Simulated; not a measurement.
## Cl on the 1x1 (101) (indexed on the two-atom tetragonal cell) surface of TiAl (cut with top plane Al + Ti), one in a 2x1 cell, started at the site 'hollow Al-Ti-Ti over Al at depth 2.4 Å'

These are PBE (plane waves to 420 eV, PAW) values and carry that method's errors.

Slab: 17 atoms, 7.1 Å thick at the start under the adsorbate (thin: gaps and levels are the slab's own); k 5x6x1, smearing 0.1 eV, dipole-corrected; 8 atoms held, the rest relaxed; start symmetry kept, larger cells not searched; no spin, no spin-orbit, no U, no dispersion correction. At the end it is bonded to Al + 2 Ti. In PBE it is, or lies within 0.03 eV of, the lowest of the starts that converged.

- adsorption energy against ½ Cl2(g) = -291 kJ/mol
- work function of the top face = 4.42 eV
- change of the work function = 0.12 eV
- change of the step from the bottom to the top vacuum level, against the clean slab = 0.12 eV
- energy released by relaxation = 0.48 eV
- height of the binding atom over the mean of the host atoms within 0.3 Å of the top one = 185.4 pm
- nearest host atoms of the binding atom = Ti at 2.49 Å, Ti at 2.49 Å, Al at 2.56 Å
- largest move of a host atom = 0.11 Å
- note = the adsorbate left its starting site by 1.6 Å
- cost = very roughly 15 core-minutes

A negative adsorption energy means that the adsorbate is more stable on the surface than in its reference.
